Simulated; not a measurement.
Consider Ru in the hcp (Mg type) structure (space group P6_3/mmc, No. 194; a = 2.7055 Å, c = 4.2651 Å; relaxed with 0.1 eV smearing).

All numbers come from r2SCAN, PAW, 500 eV (spin-orbit coupling left out), earlier PAW set.

For the base:

* **Pressure**: 0.0 GPa
* **Band gap**: zero

One thing is altered: the cell is scaled by 1.0077 in all directions; the atoms relax in the strained cell.

Problem. Estimate the effect on the pressure.

Solution. The pressure (mean of the normal stresses, compression positive) goes from zero to -7.4 GPa.

Problem. What happens to the energy relative to the base?

Solution. The energy rises by 7.4 meV/atom.

Problem. What happens to the band gap?

Solution. The band gap stays zero.

Stability against distortions was not tested. All final runs are without spin polarisation.
